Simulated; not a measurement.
## Smallest direct gap on the k points sampled of antifluorite Na2Te at several levels of theory

No measured value is used here.

```tsv
level (code)	value (eV)	cell (Å³/atom)
LDA+SOC	1.58	32.81
PBEsol+SOC	1.78	31.74
r²SCAN+SOC	2.44	32.14
B3LYP (VWN-RPA form)	3.23	33.06
HSE06+SOC	2.56	32.81
PBE0	3.50	32.24
Hartree–Fock	7.93	34.81
G0W0@HSE06	3.93	32.81
G0W0@r²SCAN	3.82	32.81
```

Computed values are for a static lattice. Levels without +SOC have no spin–orbit coupling; where heavier elements are present it shifts gaps, mostly down, and can invert bands.  G0W0@HSE06: GW on a hybrid start was not checked against another program. Values are at the level's own equilibrium cell; LDA+SOC at a fixed cell, not relaxed at this level and not confirmed as the measured one; HSE06+SOC at a fixed cell, not relaxed at this level and not confirmed as the measured one; G0W0@HSE06 at a fixed cell, not relaxed at this level and not confirmed as the measured one; G0W0@r²SCAN at a fixed cell, not relaxed at this level and not confirmed as the measured one. Cutoffs and k meshes differ between the levels. The program's density-functional and Hartree–Fock values are scalar-relativistic unless marked +SOC, with PAW data made under PBE.

The program is a code for electronic structure.
